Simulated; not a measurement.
An input (r2SCAN/PAW, without spin-orbit coupling):

Input:
```yaml
crystal:
  lattice:
    - [0, 2.7361817392, 2.6814581044]
    - [2.7361817392, 0, 2.6814581044]
    - [2.7361817392, 2.7361817392, 0]
  atoms:
    - { symbol: Mg, position: [0, 0, 0] }
    - { symbol: Se, position: [0.5, 0.5, 0.5] }
basis: { ecutwfc: 500, ecutrho_ratio: 4, xc_grid: 4, fft_grid_basis: typed }
kpoints: { mp_grid: { grid: [10, 10, 10] } }
hamiltonian:
  xc: r2scan
  dispersion: none
  pseudopotentials: { kind: paw }
scf: { occupations: { method: fermi_dirac, width: 0.05 }, convergence: { dr2_threshold: 0.0000000002 } }
relax: { f_tol: 0.005, max_steps: 50 }
output: { forces: true, stress: true }
checkpoint: { write: state.ck, write_every: 1000 }
```

Problem. Which symmetry and how many k-points will the program report, and about how many plane waves at Γ?

Solution. Space group I4/mmm (ITA 139) with 16 operations, k-points 102 of 1000, and 989 plane waves at Γ.

Problem. And the final pressure?

Solution. 1.44 GPa (compression positive).

The cells carry an imposed strain or load. Whether these cells are dynamically stable was not tested. The cell was made from MgSe in the rock salt structure (space group Fm-3m, No. 225) by this change: uniaxial strain ε_zz = −2.00 %.
